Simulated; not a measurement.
A calculation on rock-salt CsH returned lattice constant a 6.263 Å, formation enthalpy -0.293 eV/atom.

For reference: formation enthalpy -0.281 eV/atom (measured, 298 K, copied from a table, unchecked, not corrected to a static lattice; as tabulated in the CRC Handbook).

Question: Which level of theory produced these numbers?
A. PBE-D3(BJ)
B. r²SCAN
C. PBEsol
D. PBE-D4

Answer: D, PBE-D4

The others give: PBE-D3(BJ) 6.318 Å, -0.224 eV/atom; PBEsol 6.255 Å, -0.198 eV/atom; r²SCAN 6.383 Å, -0.260 eV/atom.

Unless a cell is named, each level is at its own relaxed cell (PBE-D3(BJ) 31.52, PBE-D4 30.70, PBEsol 30.60, r²SCAN 32.50 Å³/atom).

The program's density-functional and Hartree–Fock values are scalar-relativistic unless marked +SOC, with PAW data made under PBE.
